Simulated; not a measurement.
**The (0001) surface of corundum (every outer O closed by H; a constructed slab, bottom: 3 O) (in the relaxation like top atoms buckled by 0.8 Å)**

The numbers are results of PBE (plane waves to 420 eV, PAW), not measurements.

Model: 24-atom slab, H6Al6O12, 8.4 Å thick at the start with caps and adatoms (thin: gaps and levels are the slab's own), 5x5x1 mesh, Fermi-Dirac 0.025 eV, dipole correction, all atoms relaxed; no symmetry held; no spin, no spin-orbit, no U.

gap of the slab on its k-mesh: 4.41 eV
highest filled level below the top vacuum level: 5.46 eV
energy released by relaxation: 2.57 eV
cost: about 7 core-minutes (a rough figure)
